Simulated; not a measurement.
# Short convergence ladders for the (001) slab of VSe2 (cut from a parent of space group no. 164; 6 atoms in the cell)

```yaml
crystal:
  lattice:
    - [3.40918, 0.00000, 0.00000]
    - [-1.70459, 2.95243, 0.00000]
    - [0.00000, 0.00000, 23.36660]
  atoms:
    - { symbol: V, position: [0.00000, 0.00000, 0.36481], spin: 2.0 }
    - { symbol: Se, position: [0.66667, 0.33333, 0.29957] }
    - { symbol: Se, position: [0.33333, 0.66667, 0.43005] }
    - { symbol: V, position: [0.00000, 0.00000, 0.63519], spin: 2.0 }
    - { symbol: Se, position: [0.66667, 0.33333, 0.56995] }
    - { symbol: Se, position: [0.33333, 0.66667, 0.70043] }
```
(The spins are starting values, not results.)

Base method: LDA (PW92), default PAW files made with PBE (plane waves).

Base settings: basis.ecutwfc = 420 eV; kpoints.mp_grid.grid = 6 6 1; hamiltonian.xc = lda; hamiltonian.pseudopotentials = {kind: paw} (the program's default PAW files); magnetization.spin_polarized = true; scf.occupations.method = gaussian; scf.occupations.width = 0.1 eV.

The count of work is k-points × plane waves × bands × iterations; it is no time. Core times come from one kind of shared machine, to one figure; runs under 30 s give none.

**The vacuum**

The mesh stays at the base's, so the ladder's end is converged at best in this setting alone.

Only quantities that move along the ladder and can be compared are tabulated.

These are the values that this program gave, and no reference: magnetic slabs can end in a higher state.

| vacuum between outermost atoms (Å) | free energy less the last step's (meV/atom) | largest difference of a force vector from the last step's (eV/Å) | net moment (μB/atom) | count of work / last |
|---|---|---|---|---|
| 3.0 | -24.28 | 0.117 | 0.172 | 0.34 |
| 4.0 | -7.15 | 0.075 | 0.181 | 0.42 |
| 5.0 | -0.95 | 0.019 | 0.188 | 0.40 |
| 6.0 | 0.07 | 0.003 | 0.190 | 0.36 |
| 7.0 | 0.09 | 0.000 | 0.191 | 0.39 |
| 8.0 | 0.05 | 0.001 | 0.192 | 0.41 |
| 10.0 | 0.01 | 0.001 | 0.192 | 0.49 |
| 12.0 | 0.00 | 0.001 | 0.192 | 0.54 |
| 14.0 | 0.01 | 0.001 | 0.192 | 0.64 |
| 17.0 | 0.00 | 0.001 | 0.192 | 0.88 |
| 20.0 | 0.01 | 0.001 | 0.192 | 0.74 |
| 25.0 | 0.00 | 0.001 | 0.192 | 1.1 |
| 30.0 | 0.00 | 0.000 | 0.192 | 1.0 |

Smallest vacuum between outermost atoms (Å) that holds the free energy within 2 meV/atom of the last step, with all finer ones: 5.0, at 0.40 of the last step's count of work; the step before is off by 7.2 meV/atom.

Smallest vacuum between outermost atoms (Å) that holds the forces within 0.005 eV/Å of the last step, with all finer ones: 6.0, at 0.36 of the last step's count of work; the step before is off by 0.019 eV/Å.

**The k-point mesh**

Only quantities that move along the ladder and can be compared are tabulated.

The magnetic state is not the same in all runs (site moments differ, or a search went on to a lower state), so steps between rows are not convergence errors alone.

These are the values that this program gave, and no reference: magnetic slabs can end in a higher state.

| kpoints.mp_grid.grid | free energy less the last step's (meV/atom) | largest difference of a force vector from the last step's (eV/Å) | net moment (μB/atom) | count of work / last | core time / last (rough) |
|---|---|---|---|---|---|
| 2 2 1 | 315.89 | 0.235 | 0.167 | 0.025 | – |
| 3 3 1 | -1.98 | 0.164 | 0.036 | 0.047 | – |
| 4 4 1 | -9.03 | 0.071 | 0.024 | 0.063 | – |
| 5 5 1 | -5.00 | 0.041 | 0.000 | 0.064 | – |
| 6 6 1 | -2.49 | 0.036 | 0.192 | 0.096 | – |
| 7 7 1 | -3.10 | 0.019 | 0.206 | 0.10 | – |
| 8 8 1 | -2.41 | 0.012 | 0.204 | 0.17 | 0.2 |
| 10 10 1 | -0.12 | 0.010 | 0.188 | 0.16 | 0.2 |
| 11 11 1 | 0.29 | 0.009 | 0.177 | 0.19 | 0.2 |
| 13 13 1 | 0.26 | 0.006 | 0.158 | 0.25 | 0.3 |
| 15 15 1 | 0.01 | 0.003 | 0.157 | 0.32 | 0.4 |
| 18 18 1 | -0.08 | 0.002 | 0.163 | 0.40 | 0.4 |
| 21 21 1 | -0.01 | 0.001 | 0.162 | 0.56 | 0.7 |
| 24 24 1 | 0.00 | 0.001 | 0.164 | 0.72 | 1.0 |
| 29 29 1 | 0.00 | 0.000 | 0.163 | 1.0 | 1 |

Coarsest kpoints.mp_grid.grid that holds the free energy within 0.5 meV/atom of the last step, with all finer ones: 10 10 1, at 0.16 of the last step's count of work and about 0.2 of the last step's time; the step before is off by 2.4 meV/atom.

Coarsest kpoints.mp_grid.grid that holds the net moment within 0.05 μB/atom of the last step, with all finer ones: 6 6 1, at 0.096 of the last step's count of work; the step before is off by 0.16 μB/atom.

**The plane-wave cutoff**

The mesh stays at the base's, so the ladder's end is converged at best in this setting alone.

Only quantities that move along the ladder and can be compared are tabulated.

These are the values that this program gave, and no reference: magnetic slabs can end in a higher state.

| basis.ecutwfc | free energy less the last step's (meV/atom) | largest difference of a force vector from the last step's (eV/Å) | net moment (μB/atom) | count of work / last |
|---|---|---|---|---|
| 210 eV | 3123.93 | 0.137 | 0.209 | 0.096 |
| 250 eV | 726.61 | 0.095 | 0.183 | 0.18 |
| 295 eV | 113.95 | 0.005 | 0.188 | 0.21 |
| 355 eV | 7.93 | 0.004 | 0.192 | 0.26 |
| 420 eV | 1.27 | 0.001 | 0.192 | 0.36 |
| 505 eV | 0.51 | 0.001 | 0.192 | 0.44 |
| 630 eV | 0.20 | 0.000 | 0.192 | 0.74 |
| 840 eV | 0.00 | 0.000 | 0.192 | 1.0 |

Coarsest basis.ecutwfc that holds the forces within 0.005 eV/Å of the last step, with all finer ones: 295 eV, at 0.21 of the last step's count of work; the step before is off by 0.095 eV/Å.

Coarsest basis.ecutwfc that holds the free energy within 2 meV/atom of the last step, with all finer ones: 420 eV, at 0.36 of the last step's count of work; the step before is off by 7.9 meV/atom.

Coarsest basis.ecutwfc that holds the net moment within 0.01 μB/atom of the last step, with all finer ones: 250 eV, at 0.18 of the last step's count of work; the step before is off by 0.017 μB/atom.

On the base run: the starting cell comes from a database of computed structures (which also holds hypothetical and non-ambient phases and stackings), without a prior relaxation at this level. The slab is cut from that crystal, and its faces are unrelaxed. Its lattice was rescaled by up to half a per cent. The magnetic order is the one reached from the typed start; others were not searched systematically.

Left out of this page: 1 run of the series with a known weakness of the program.

Keys are those of the program.
